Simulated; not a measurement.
Base system: InP in the zinc blende structure (space group F-43m, No. 216; a = 5.9598 Å). Axes: x, y, z lie along the cube axes.

Method: DFT with PBE, PAW potentials and a 420 eV plane-wave cutoff, no spin-orbit coupling, earlier PAW set.

Free-standing slabs (2 atom(s) a layer) normal to [110] with 15 Å of vacuum; in-plane cell held at bulk.

One change was made to it. Results:

The gap character comes out as direct at Γ; the band gap increases by 0.56 eV to 1.00 eV; the shortest interatomic distance falls by 0.040 Å to 2.541 Å.

### Question
What was done to the base?
A. 6 layers
B. 1 layer
C. 4 layers

### Answer
A, 6 layers. For comparison, the band gap in the other runs: 1 layer gives 0.12 eV; 4 layers gives 1.22 eV.

Stability against distortions was not tested. The zero or small gap of InP can change with the level of theory. k-point labels follow each cell's own Brillouin zone.
